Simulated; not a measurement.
# Pt: pressure series

The parent structure is Pt in the fcc (Cu type) structure (space group Fm-3m, No. 225).

```xyz
1
Lattice="0.0000 1.9851 1.9851 1.9851 0.0000 1.9851 1.9851 1.9851 0.0000" Properties=species:S:1:pos:R:3 pbc="T T T"
Pt     0.0000     0.0000     0.0000
```

Cell and atoms are relaxed at each pressure.

Level of theory: PBE, PAW, 420 eV (no SOC).

```json
[
 {"case": "base", "density": "20.70 g/cm³", "shortest interatomic distance": "2.807 Å"},
 {"case": "pressure −2 GPa", "density": "20.53 g/cm³", "shortest interatomic distance": "2.815 Å"},
 {"case": "pressure −1 GPa", "density": "20.62 g/cm³", "shortest interatomic distance": "2.811 Å"},
 {"case": "pressure 3 GPa", "density": "20.95 g/cm³", "shortest interatomic distance": "2.796 Å"},
 {"case": "pressure 7 GPa", "density": "21.26 g/cm³", "shortest interatomic distance": "[?]"},
 {"case": "pressure 15 GPa", "density": "21.82 g/cm³", "shortest interatomic distance": "[?]"},
 {"case": "pressure 30 GPa", "density": "22.74 g/cm³", "shortest interatomic distance": "2.721 Å"},
 {"case": "pressure 50 GPa", "density": "[?]", "shortest interatomic distance": "2.681 Å"},
 {"case": "pressure 75 GPa", "density": "24.90 g/cm³", "shortest interatomic distance": "[?]"},
 {"case": "pressure 100 GPa", "density": "25.86 g/cm³", "shortest interatomic distance": "2.607 Å"}
]
```

Complete the table.


- pressure 7 GPa, shortest interatomic distance: 2.783 Å
- pressure 15 GPa, shortest interatomic distance: 2.759 Å
- pressure 50 GPa, density: 23.79 g/cm³
- pressure 75 GPa, shortest interatomic distance: 2.640 Å

Load acts through the strain it causes; cell and atoms are relaxed under it. Stability against distortions was not tested. No other phases were tried under pressure. All final runs are without spin polarisation.
